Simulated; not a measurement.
**By hand: energy of configuration A over configuration B**

Subject: the energy of configuration A over configuration B. The value is E(A) − E(B).

A: a supercell of 64 sites of Si (diamond, Fd-3m) with H off the lattice sites (10 Si at 2.30–2.75 Å); an odd number of electrons; spin state with PBE: net moment 0.4 μB a cell.

B: a supercell of 64 sites of Si (diamond, Fd-3m) with H off the lattice sites (2 Si at 1.61 Å); an odd number of electrons; spin state with PBE: no moments.

Setting: static, neutral cells (PAW) whose structures rest at the PBE level. The program runs with its default PAW set. Other levels take these structures. The lattices are those relaxed with PBE, so at other levels the solids can be strained, which adds to the spread. Larger cells are relaxed from a start prepared with the learned potential CHGNet till forces fall under 0.03 eV/Å, which some starts already meet. A dispersion term (D3(BJ), or D4 for r2SCAN) was computed beside these levels and is taken off wherever the name lacks it. No search over spin orders was made beyond those shown. An isolated neutral H in silicon has one unpaired electron, so a full spin of 1 μB; the fractional moment of A and the missing one of B are states of these small periodic cells on a 2×2×2 k-mesh, and the energy difference holds for them rather than for isolated centres. Cell A has symmetry P-43m and got no random move, so less symmetric positions, which may lie lower, weren't tried. Cell B has symmetry R-3m and got no random move, so less symmetric positions, which may lie lower, weren't tried. The state moves with the level: A has a net moment of 0.8 μB with r2SCAN and 0.4 μB with PBE. The state moves with the level: A has a net moment of 0.8 μB with r2SCAN+D4 and 0.4 μB with PBE.

Total energies of the cells in eV, at zero smearing width. They compare only within one column; the weights balance every element.

```csv
cell,atoms,weight,r2SCAN,r2SCAN+D4
A: Si:H_i,65,+1,-40913.93558,-40921.49992
B: Si:H_i,65,−1,-40914.46981,-40921.99571
```

r2SCAN: (-40913.93558) − (-40914.46981) = 0.534 eV.

r2SCAN+D4: (-40921.49992) − (-40921.99571) = 0.496 eV.

What follows from the r2SCAN value: With equal degeneracies and no entropy terms, the ratio of A to B in equilibrium is exp(−ΔE/k_BT) with ΔE = 0.534 eV: 1.1×10^-9 at 300 K and 2.0×10^-3 at 1000 K.
